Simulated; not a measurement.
Defect calculation: Ti on the Al site + N vacancy (Ti_Al+V_N) in wurtzite AlN

Calculation: PBE, PAW (plane waves to 420 eV). A supercell of 96 sites (3×2×2 repeats of a cell of 8 atoms) was used; the energies come from a 2×2×2 shifted sampling of its zone. Sites at the start: the Al site; N 1.91 Å away, along c. Finite-size correction: monopole term and site-potential alignment. Dielectric constants: PBE linear response of the host. Host gap at this level: 4.03 eV. These values are not converged in cell size to better than tenths of an eV. Levels are measured in PBE's own, too narrow, gap. Spin–orbit coupling is left out, and no Hubbard U is applied to the open shells. Each state is the lowest found from its start.

Formation energies E_f are given with the Fermi level at the valence-band maximum. Chemical conditions: Al-rich (Δμ(Al) = 0.00 eV, Δμ(N) = -2.74 eV, Δμ(Ti) = -1.58 eV, bounded by TiAl3 (I4/mmm); only phases computed here count, gases as isolated molecules at 0 K); N-rich (Δμ(Al) = -2.74 eV, Δμ(N) = 0.00 eV, Δμ(Ti) = -3.43 eV, bounded by rock-salt TiN; only phases computed here count, gases as isolated molecules at 0 K). Reference phases: Al: fcc Al, N: N2 molecule in a box, Ti: hcp Ti.

The name describes the start; the neighbours show where the atoms ended.

Charges with a result: +2, +1, 0, −1. Others weren't obtained, and one of them could lie lower, also by skipping a charge.

```tsv
charge	moment (μB)	largest move off a lattice site (Å)	neighbours of the last Ti atom of the defect at the end (Å)	image correction with alignment (eV)	E_f, Al-rich (eV)	E_f, N-rich (eV)	above the lowest spin state (eV)
+2	0.0	0.10	N 1.89, N 1.89, N 1.89	0.93	0.58	2.42	0.00
+2	not spin-polarised	0.10	N 1.89, N 1.89, N 1.89	0.93	0.58	2.42	0.00
+1	1.0	0.07	N 1.93, N 1.96, N 1.99	0.25	2.20	4.05	0.00
+1	1.0	0.07	N 1.93, N 1.96, N 1.99	0.25	2.20	4.05	0.00
0	2.0	0.19	N 2.02, N 2.02, N 2.02, Al 2.90, Al 2.90, Al 2.90	0.00	4.38	6.22	0.00
0	not spin-polarised	0.16	N 1.95, N 2.01, N 2.04, Al 2.89, Al 2.91, Al 2.92	0.00	4.86	6.71	0.49
−1	1.0	0.25	N 2.04, N 2.06, N 2.07, Al 2.77, Al 2.79, Al 2.79	0.17	7.71	9.56	0.00
−1	1.0	0.25	N 2.04, N 2.06, N 2.07, Al 2.77, Al 2.79, Al 2.79	0.17	7.71	9.56	0.00
```

Starting moments that weren't kept: charge +2 began with 2 μB and ended with 0.0; charge +1 began with 3 μB and ended with 1.0; charge 0 began with 4 μB and ended with 2.0; charge −1 began with 5 μB and ended with 1.0.

Transition levels above the valence-band maximum: ε(+2/+1) = 1.62 eV; ε(+1/0) = 2.18 eV; ε(0/−1) = 3.33 eV. On the lower envelope of the bound states, inside the gap: (+2/+1) at 1.62 eV; (+1/0) at 2.18 eV; (0/−1) at 3.33 eV.

Flagged in the runs: a host whose relaxation on this sampling wasn't shown to rest, a strain field that reaches the edge of the cell.

All states together cost about 4 core-hours (a rough figure).
